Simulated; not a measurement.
## Amorphous Ge28Se28O3

A CHGNet melt-quench gave the starting glass, which DFT then relaxed. O atoms were pushed apart under 1.9 Å during the dynamics, to hinder bonds among them. The hot cell started wider than the set density and was brought back towards it in steps. It is the lowest in DFT energy of 3 quenches. It is a model cell: composition and starting density were chosen by hand, and all elements were melted together. The geometry includes D3(BJ) dispersion. Cycles of charging and discharging annealed it further.

Methods: PBE-D3(BJ), scalar-relativistic without spin-orbit coupling; r2SCAN, scalar-relativistic without spin-orbit coupling; HSE06-D3(BJ), scalar-relativistic without spin-orbit coupling. Geometry, pressure, stress and energy are those of the PBE run. Its sampling: a 2×2×2 Γ-centred mesh; Fermi-Dirac width 0.05 eV; no spin polarisation. Other functionals are single points at the zone centre (r2SCAN at 500 eV; exact exchange cut at the cell's faces), also without spin polarisation.

```yaml
number_of_atoms_in_the_cell: 59
Density (volume relaxed, with D3(BJ)): 4.77 g/cm³
volume_per_atom: 25.35 Å^3
Pressure on a 2×2×2 Γ-centred mesh: 0.16 GPa
Largest force and stress component on that mesh (the relaxation ran on one k-point at (1/4, 1/4, 1/4)): 0.08 eV/Å and 0.5 GPa
Gap on a 2×2×2 Γ-centred mesh (PBE): 0.89 eV
Gap at the zone centre (PBE): 1.07 eV
Gap at the zone centre (r2SCAN): 1.27 eV
Gap at the zone centre (HSE06): 1.68 eV
```

Neighbours within Ge-Ge 2.81 Å, Ge-Se 2.81 Å, Ge-O 2.23 Å, Se-Se 2.81 Å, Se-O 2.23 Å, O-O 1.58 Å count as bonded. Two Ge or Se atoms that share two O atoms don't count as bonded, nor two that share one unless they lie closer than Ge-Ge 2.57 Å, Ge-Se 2.57 Å, Se-Se 2.57 Å.

```
Property                                                                                                        Result
---------------------------------  -----------------------------------------------------------------------------------
Mean coordination of Ge by O       0.32 (22 with 0, 3 with 1, 3 with 2); 81 close contacts or bonds to Ge & Se besides
Mean coordination of Se by O                           0.00 (28 with 0); 71 close contacts or bonds, all to Ge besides
Mean coordination of O                                                                                 3.00 (3 with 3)
Mean Ge-Se bond                                                                   2.555 Å (spread 0.109 Å, 71 counted)
Mean Ge-Ge bond                                                                    2.623 Å (spread 0.018 Å, 5 counted)
```

Its density started from a set value of 4.92 g/cm³. Cooling (nominally 120 K/ps over its main leg) ran many orders faster than in experiment, which tends to leave more defects and strain. One small periodic cell is one sample of the glass; other quenches scatter about these values. Volume and shape were free in the relaxation. Stress components on the final sampling reach 0.5 GPa. Cycles of charging lowered its energy after that relaxation.
